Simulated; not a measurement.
```xyz
4
Lattice="2.9731 0.0000 0.0000 -1.4866 2.5748 0.0000 0.0000 0.0000 6.0028" Properties=species:S:1:pos:R:3 pbc="T T T"
Ti     1.4866     0.8583     5.8213
Ti     0.0000     1.7165     2.8199
O      1.4866     0.8583     3.9345
O      0.0000     1.7165     0.9331
```

No spin polarisation.

Level of theory: DFT with PBEsol, PAW potentials and a 420 eV plane-wave cutoff, without spin-orbit coupling. k-mesh 18×18×8 (Γ-centred); smearing 0.05 eV (Fermi–Dirac).

Q: Predict the gap character, space group and width of the top valence band.

A: 
- Gap character = indirect, K → K–Γ (11 % along)
- Space group = P6_3mc (No. 186)
- Width of the top valence band = 0.85 eV

No phonon test of stability was made. All final runs are without spin polarisation. The cell was made from ZnO by this change: Zn → Ti; the result is a hypothetical phase, not in the database extracts checked. TiO changed shape or symmetry markedly on relaxing and may have left the parent's structure type. The zero or small gap of TiO can change with the level of theory.
